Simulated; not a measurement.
## Na2S: stress against strain

Na2S (antifluorite, Fm-3m, 23.611 Å³/atom at rest) under an equal strain ε in the (111) plane with the normal axis free, as in a coherent film. PBE in a plane-wave DFT program (PAW, default set), 420 eV, 9×9×9 Γ-centred mesh, Fermi-Dirac smearing 0.05 eV; ions are relaxed within the symmetry of each cell. Stress is positive for a compressed cell.

Here s stands for strain and y for stress xx.

```
strain (%)  stress xx (GPa)
----------  ---------------
-2.50                     ?
-1.25                  0.76
-0.83                  0.50
-0.42                  0.25
0.00                   0.00
0.42                  -0.24
0.83                  -0.46
1.25                  -0.68
```

Task: Fit y against s with a straight line, and predict the withheld value at s = -2.50.

Result: Means: s 0, y 0.019. About the means, the sum of products is -2.8026 and the sum of squares of s is 4.8556; the slope is their ratio. Least squares gives y = 0.019 - 0.5772·s. Residuals (row less fit): 0.019, 0.002, -0.011, -0.019, -0.017, 0.000, 0.022; standard error 0.018 (degrees of freedom: 5). The slope gives the biaxial elastic modulus of this plane = 58 ± 0.8 GPa. At the withheld row, y = 0.019 - 0.5772 × (-2.50) = 1.462 GPa. The calculation gives 1.58 GPa, 0.118 GPa above the prediction (5.2 % of the range of y with the withheld value included). The row lies outside the fitted rows, so this is an extrapolation. From the scatter of the fitted rows alone, a prediction at this place has a standard error of 0.028 GPa, so the miss is 4.2 times that.

One order more, fitted to all 13 runs of the series, follows each within 0.01, so the miss is the next term of a smooth law. Rows are the converged runs of the series near zero and its far end; series whose fitted rows scatter by over a few per cent of the range, as at a crossing or softening among them, aren't shown in this form. Most that stay on the fit to the last digits aren't either.
